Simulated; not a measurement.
Here is the system:

```
CELL_PARAMETERS angstrom
      0.00000     3.46811     3.46811
      3.46811     0.00000     3.46811
      3.46811     3.46811     0.00000
ATOMIC_POSITIONS crystal
  Te 0.00000 0.00000 0.00000
  Pb 0.50000 0.50000 0.50000
```

No spin polarisation.

Method: Kohn–Sham DFT with the PBE functional, run with PAW and 420 eV plane waves, no spin-orbit coupling. k-mesh 9×9×9 (Γ-centred); smearing 0.05 eV (Fermi–Dirac).

Task: Predict the electron mass, pressure, band gap and gap character.

Result: 
```json
{
  "electron_mass": "0.38 mₑ along k, 0.12 mₑ across (at L)",
  "pressure": "-43.4 kbar",
  "band_gap": "1.03 eV",
  "gap_character": "indirect, nearly direct: valence band maximum midway between Γ and K, only 2 meV above the valence band at L; conduction band minimum at L"
}
```

With Pb and Te present, leaving out spin-orbit coupling can change the band edges. The cells carry an imposed strain or load. Effective masses come from finite differences of ±0.01 Å⁻¹. Along k means along the line from Γ to the band edge. No phonon test of stability was made. The cell was made from PbTe in the rock salt structure (space group Fm-3m, No. 225) by this change: isotropic strain +5.59 %.
